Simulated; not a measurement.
Co on the Al site (Co_Al) in wurtzite AlN: one set of geometries, relaxed with PBE, evaluated (PAW, plane waves to 420 eV, 500 eV under r2SCAN) with PBE, r2SCAN.

Details: 96-site cell; 2×2×2 shifted k-points; start: the Al site; charged states image-corrected; no Hubbard U; r2SCAN run only on the spin state lowest in PBE at each charge (total moment 1 μB at +1, 4 μB at 0, 3 μB at −1), though at +1 PBE has a 5 μB state only 0.12 eV higher, which r2SCAN may order differently; finite-size errors of tenths of an eV; flagged in the runs: a host whose relaxation on this sampling wasn't shown to rest.

```csv
quantity,PBE,r2SCAN
host gap (eV),4.03,___
ε(+1/0) above the VBM (eV),0.63,___
ε(0/−1) above the VBM (eV),1.72,___
largest moment on one atom at charge +1 (μB),0.68,___
"neutral formation energy against fcc Al, hcp Co, ferromagnetic (eV)",4.91,___
largest moment on one atom at charge 0 (μB),2.52,___
largest moment on one atom at charge −1 (μB),2.17,___
```

Question: Given the lower rungs, what does r2SCAN give?

Answer: 
- host gap (eV), r2SCAN: 4.67
- ε(+1/0) above the VBM (eV), r2SCAN: 0.31
- ε(0/−1) above the VBM (eV), r2SCAN: 1.84
- largest moment on one atom at charge +1 (μB), r2SCAN: 0.76
- neutral formation energy against fcc Al, hcp Co, ferromagnetic (eV), r2SCAN: 4.68
- largest moment on one atom at charge 0 (μB), r2SCAN: 2.68
- largest moment on one atom at charge −1 (μB), r2SCAN: 2.31

The program is an electronic-structure code.
